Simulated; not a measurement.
**Mo(P,N): Mo8NP7**

A 16-atom cell of Mo(P,N) started in the WC type structure, site fractions P 0.875, N 0.125, short-range order -0.14 in the first shell of the mixed sites (0 is random, a negative value favours unlike neighbours), space group Fmm2 at the end, an ordered arrangement that its symmetry holds.

The mixing enthalpy is taken against the end members in the WC type type (which need not be the stable form of MoP and MoN), relaxed in the same cell and mesh.

The numbers are results of PBE (plane waves to 420 eV, PAW), not measurements. No spin–orbit coupling; the runs are not spin-polarised. Its k-point mesh 7×7×6, Fermi–Dirac width 0.05 eV.

The volume per atom is 14.02 Å³ and the Mo–P bonds is 2.447 Å on average, from 2.416 to 2.497 (42). The Mo–N bonds is 2.332 Å on average, from 2.329 to 2.337 (6). The mixing enthalpy per site of the mixed sublattice is 169 meV and the departure of the mean lattice parameter from Vegard's line comes out as +0.2 %.

```yaml
crystal:
  lattice:
    - [-3.20750, 5.54489, 0.00000]
    - [-3.20750, -5.54489, 0.00000]
    - [3.20750, 0.00000, 6.30520]
  atoms:
    - { symbol: Mo, position: [0.02109, 0.51345, 0.00709] }
    - { symbol: Mo, position: [0.26398, 0.75628, 0.49291] }
    - { symbol: Mo, position: [0.49409, 0.51079, 0.00487] }
    - { symbol: Mo, position: [0.73921, 0.75591, 0.49513] }
    - { symbol: Mo, position: [0.00171, 0.99943, 0.00113] }
    - { symbol: Mo, position: [0.25057, 0.24829, 0.49887] }
    - { symbol: Mo, position: [0.49372, 0.98602, 0.00709] }
    - { symbol: Mo, position: [0.73655, 0.22891, 0.49291] }
    - { symbol: P, position: [0.95863, 0.29137, 0.25000] }
    - { symbol: P, position: [0.20051, 0.53808, 0.73862] }
    - { symbol: P, position: [0.45957, 0.29399, 0.24995] }
    - { symbol: P, position: [0.71027, 0.53973, 0.75000] }
    - { symbol: P, position: [0.95601, 0.79043, 0.25005] }
    - { symbol: P, position: [0.21030, 0.03970, 0.75000] }
    - { symbol: N, position: [0.45855, 0.79145, 0.25000] }
    - { symbol: P, position: [0.71192, 0.04949, 0.76138] }
```
